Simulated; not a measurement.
An input for Sc-slab on MoS2 (a single-point run, with the atoms and the spacing held fixed) (MoS2 trigonal-prismatic (1H); the planes next to the gap being S below and Sc above; facing atoms over hollows or bridges; layers strained to one cell):

Input:
```yaml
crystal:
  lattice:
    - [3.153981838, 0.0, 0.0]
    - [-1.576990919, 2.731428395, 0.0]
    - [0.0, 0.0, 31.67]
  atoms:
    - { symbol: S, position: [0.666666667, 0.333333333, 0.300106203] }
    - { symbol: Mo, position: [0.333333333, 0.666666667, 0.348929359] }
    - { symbol: S, position: [0.666666667, 0.333333333, 0.402315813] }
    - { symbol: Sc, position: [0.333333333, 0.666666667, 0.458085602] }
    - { symbol: Sc, position: [0.0, 0.0, 0.541581539] }
    - { symbol: Sc, position: [0.333333333, 0.666666667, 0.624131452] }
    - { symbol: Sc, position: [0.0, 0.0, 0.705336332] }
  symmetry: { detect: true }
basis:
  ecutwfc: 500
  ecutrho_ratio: 4
  xc_grid: 4
kpoints:
  mp_grid: { grid: [15, 15, 1] }
hamiltonian:
  xc: r2scan
  dispersion: none
  pseudopotentials: { kind: paw }
scf:
  n_extra_bands: 17
  occupations: { method: fermi_dirac, width: 0.05 }
  convergence: { dr2_threshold: 0.000000001 }
output:
  eigenvalues: true
efield:
  axis: 3
  dipole_correction: true
```

The numbers are results of r2SCAN (plane waves to 500 eV, PAW), not measurements. Spin–orbit coupling is left out; the runs are not spin-polarised. Its k-point mesh 15×15×1, Fermi–Dirac width 0.05 eV. A dipole correction is on.

Task: Write the closing report of this run, without the band table and long remarks, to eight decimals at most.

Result: 
```
SCF converged after 14 iterations
Free energy (F): -15343.905422 eV
Harris-Foulkes:  -15343.905422 eV  (|F-HF|=6.49e-10)
Internal energy: -15343.813429 eV  (E = F + TS)
E sigma→0 (E₀):  -15343.859425 eV
Entropy (-TS):   -0.091993 eV (-13.142 meV/atom)
Fermi energy:    3.738193 eV
Dipole field:    D = 0.028030 V/Å  (p = 0.042263 e·Å, saw-weighted, corrected)
Work function:   Φ+ = 3.8573 eV   Φ− = 4.7450 eV
Levels:          The Fermi level and band energies are counted from a zero that moves with the ramp; work functions are not
--- Per-component energies (eV) ---
  E_band       = -1343.361315
  E_kinetic    = 1707.815386
  E_local      = -80701.999614  (includes V_loc(G=0)·N_el)
  E_nonlocal   = 528.769180
  E_hartree    = 39358.498251
  E_xc         = -766.014556
  E_vxc        = -1016.471554  (∫ρ·V_xc dr)
  E_paw        = -8293.401644  (= ΣΔE_a)
  E_vpaw       = -642.214314  (= ΣTr[D̂ρ^β])
  E_aug_tail   = 0.000028  (compensation charges beyond the density's cutoff)
  E_vtau       = 63.322848  (kinetic-family band-sum trace: ∫τ·v_τ [+ j·A + Jᵃ·Aᵃ] dr)
  E_efield     = 0.000592  (sawtooth field / dipole correction)
  E_vefield    = 0.418815  (∫n·V_field dr)
  E_ewald      = 32823.913653
  E_core_change = -1.394705  (= ΣΔE_core)
  E_smearing   = -0.091993  (= −TS)
  E_closure    = 0.000000  (closes the sum)
  Σ components = -15343.905422   (vs F -15343.905422, Δ=0.00e0)
```

Cost: about 70 core-seconds (a rough figure).
